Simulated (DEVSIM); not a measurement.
Structure: Schottky contact on p-type In0.49Ga0.51P, at 300 K.

Layer 1 from the left is In0.49Ga0.51P, thickness (μm) 1.40, Na (cm⁻³) 9.9e16, τn (s) 8.4e-8, τp (s) 8.4e-8. Layer 2 from the left is In0.49Ga0.51P, thickness (μm) 10.0, Na (cm⁻³) 8.2e17, τn (s) 8.4e-8, τp (s) 8.4e-8.

Left contact: Schottky, work function 4.45 eV, emission velocity 2.4e6 cm/s. Right contact: ohmic. Voltage is applied to the left contact. Recombination: SRH at mid-gap, Auger. Mobility is constant in doping.

Constants are typed, rounded textbook-type inputs, not results; the design itself was drawn at random and stands for no fabricated device. Values at 300 K.

In0.49Ga0.51P: gap (eV) 1.89, affinity (eV) 4, permittivity 11.8, Nc (cm⁻³) 9e17, Nv (cm⁻³) 1.3e19, μn (cm²/Vs) 1500, μp (cm²/Vs) 80, Cn (cm⁶/s) 3e-30, Cp (cm⁶/s) 3e-30.

Model (solved in DEVSIM): 1D drift-diffusion, Boltzmann statistics, complete ionisation; no tunnelling, impact ionisation, image-force lowering or self-heating. Metal contacts follow the ideal Schottky-Mott rule: no Fermi-level pinning, no interface dipoles.

### Question
What does the simulation give for the potential step across the device at zero bias, the dark forward voltage at 100 A/cm², the dark forward voltage at 1 A/cm²?

### Answer
potential step across the device at zero bias 1.369 V; dark forward voltage at 100 A/cm² 1.194 V; dark forward voltage at 1 A/cm² 1.050 V.
